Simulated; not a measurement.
Start of a relaxation of (ZnO)12/(TiC)2 rock salt (001) superlattice on ZnO (ZnO held in this type, which need not be the stable form):

```
CELL_PARAMETERS angstrom
      3.06177     0.00000     0.00000
      0.00000     3.06177     0.00000
      0.00000     0.00000    30.32700
ATOMIC_POSITIONS crystal
  Zn 0.00000 0.00000 0.00000
  O  0.50000 0.50000 0.00000
  Zn 0.50000 0.50000 0.07139
  O  0.00000 0.00000 0.07139
  Zn 0.00000 0.00000 0.14278
  O  0.50000 0.50000 0.14278
  Zn 0.50000 0.50000 0.21417
  O  0.00000 0.00000 0.21417
  Zn 0.00000 0.00000 0.28555
  O  0.50000 0.50000 0.28555
  Zn 0.50000 0.50000 0.35694
  O  0.00000 0.00000 0.35694
  Zn 0.00000 0.00000 0.42833
  O  0.50000 0.50000 0.42833
  Zn 0.50000 0.50000 0.49972
  O  0.00000 0.00000 0.49972
  Zn 0.00000 0.00000 0.57111
  O  0.50000 0.50000 0.57111
  Zn 0.50000 0.50000 0.64250
  O  0.00000 0.00000 0.64250
  Zn 0.00000 0.00000 0.71389
  O  0.50000 0.50000 0.71389
  Zn 0.50000 0.50000 0.78527
  O  0.00000 0.00000 0.78527
  Ti 0.00000 0.00000 0.85680
  C  0.50000 0.50000 0.85680
  Ti 0.50000 0.50000 0.92847
  C  0.00000 0.00000 0.92847
```

Level of theory: PBE (plane waves to 420 eV, PAW). Scalar-relativistic, without spin–orbit coupling; the runs are not spin-polarised. Its k-point mesh 12×12×2, Fermi–Dirac width 0.05 eV.

Held fixed: cell quantities a, b, angles; free forces relaxed under 0.02 eV/Å.

Q: What does it relax into, and how much energy is released?

A: The energy falls by 0.035 eV, and the end has space group P4/nmm, which the start had and the run cannot lower.

```
CELL_PARAMETERS angstrom
      3.06177     0.00000     0.00000
      0.00000     3.06177     0.00000
      0.00000     0.00000    30.30454
ATOMIC_POSITIONS crystal
  Zn 0.00000 0.00000 0.99869
  O  0.50000 0.50000 0.00052
  Zn 0.50000 0.50000 0.07138
  O  0.00000 0.00000 0.07055
  Zn 0.00000 0.00000 0.14248
  O  0.50000 0.50000 0.14240
  Zn 0.50000 0.50000 0.21402
  O  0.00000 0.00000 0.21382
  Zn 0.00000 0.00000 0.28545
  O  0.50000 0.50000 0.28536
  Zn 0.50000 0.50000 0.35691
  O  0.00000 0.00000 0.35687
  Zn 0.00000 0.00000 0.42836
  O  0.50000 0.50000 0.42840
  Zn 0.50000 0.50000 0.49982
  O  0.00000 0.00000 0.49991
  Zn 0.00000 0.00000 0.57125
  O  0.50000 0.50000 0.57145
  Zn 0.50000 0.50000 0.64280
  O  0.00000 0.00000 0.64287
  Zn 0.00000 0.00000 0.71389
  O  0.50000 0.50000 0.71472
  Zn 0.50000 0.50000 0.78658
  O  0.00000 0.00000 0.78475
  Ti 0.00000 0.00000 0.85685
  C  0.50000 0.50000 0.85788
  Ti 0.50000 0.50000 0.92843
  C  0.00000 0.00000 0.92739
```
